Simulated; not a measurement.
A computed series for GaCuSe2: response to strain

Take GaCuSe2 in the chalcopyrite structure (space group I-42d, No. 122) as the base.

```xyz
8
Lattice="-2.7850 2.7850 5.5374 2.7850 -2.7850 5.5374 2.7850 2.7850 -5.5374" Properties=species:S:1:pos:R:3 pbc="T T T"
Ga     0.0000     0.0000     5.5374
Ga     2.7850     0.0000     2.7687
Cu     0.0000     0.0000     0.0000
Cu     0.0000     2.7850     2.7687
Se     1.4382     1.3925     6.9217
Se     4.1775     1.3468    -1.3843
Se     1.3468     1.3925     1.3843
Se    -1.3925     1.4382     4.1530
```

Cartesian axes are those of the cell as printed.

Strains are applied to the cell and any free atomic positions relax; under biaxial strain the out-of-plane vector relaxes too.

Computed with PBEsol (PAW; 420 eV plane waves; no spin-orbit coupling).

Notes on the quantities. pressure: mean of the normal stresses, compression positive; energy relative to the base: free energy F.

```csv
change,pressure,energy relative to the base,band gap,out-of-plane strain
base,0.00 GPa,0 meV/atom,0.12 eV,–
"biaxial strain −3.00 %, plane normal [001], relaxed out of plane",1.85 GPa,+11 meV/atom,0.17 eV,+3.59 %
"biaxial strain −2.25 %, plane normal [001], relaxed out of plane",1.36 GPa,+6.0 meV/atom,0.19 eV,+2.70 %
"biaxial strain −1.50 %, plane normal [001], relaxed out of plane",0.89 GPa,+2.6 meV/atom,0.20 eV,+1.80 %
"biaxial strain −0.75 %, plane normal [001], relaxed out of plane",0.43 GPa,+0.6 meV/atom,0.16 eV,+0.90 %
```

No phonon test of stability was made. The final runs are not spin-polarised. The zero or small gap of GaCuSe2 can change with the level of theory.
